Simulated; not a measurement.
Seebeck coefficient (μV/K, mean over directions) of n-type PbI$_{2}$ (P-3m1) against carrier density, the program with PBEsol+D3BJ with spin-orbit coupling, rigid bands. Computed gap 1.14 eV; densities at which minority carriers matter at this gap, or further valleys turn the trend, are left out. Conductivity mass 0.26 mₑ (harmonic mean over directions), N_c = 4.7e18 cm⁻³ at 300 K.

```csv
electron density,300 K,500 K
1e16 cm⁻³,-739,-815
1e17 cm⁻³,-541,-616
1e18 cm⁻³,-344,-419
3e18 cm⁻³,-254,-326
1e19 cm⁻³,-163,-229
3e19 cm⁻³,-98,…
1e20 cm⁻³,-52,-88
3e20 cm⁻³,…,-58
```

### Question
Some entries are withheld; supply them.

### Answer

- 3e19 cm⁻³, 500 K: -152
- 3e20 cm⁻³, 300 K: -24 (a plain mean of opposite signs: -43 in the layer plane, but positive across the layers)

Rigid bands with a gap fixed in temperature, one relaxation time for all states, no polarons or phonon drag, and whether or not such doping can be reached. Geometry: cell and atoms relaxed with PBEsol+D3(BJ).

PBEsol with a dispersion correction tends to overbind, so the cell can be several per cent short, in bad cases over ten, which usually narrows a gap: PbI2 (P-3m1).
